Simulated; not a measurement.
We consider spinel ZnAl2O4, described by r²SCAN (PAW).

Numerical settings: plane-wave cutoff 560 eV, 8×8×8 k mesh, Fermi–Dirac smearing 0.01 eV, scalar-relativistic PAW data made under PBE.

On both sides of the equilibrium volume: at 9.227 Å³/atom the pressure is 4.46 GPa and the direct gap at Γ 4.926 eV; at 9.604 Å³/atom they are -4.06 GPa and 4.618 eV. The fitted bulk modulus is 213 GPa.

### Question
Work out the volume deformation potential of this gap and its pressure coefficient, in two ways.

### Answer
a_V = dE_g/d ln V = (4.618 − 4.926)/ln(9.604/9.227) = -7.69 eV. Since dP = −B d ln V, dE_g/dP = −a_V/B = 36 meV/GPa. Straight from the pressures: (4.926 − 4.618)/(4.46 − (-4.06)) = 36 meV/GPa. At this level and over this range the gap at Γ widens under pressure.

Note: the bulk modulus comes from volumes at which shape and atoms were relaxed.
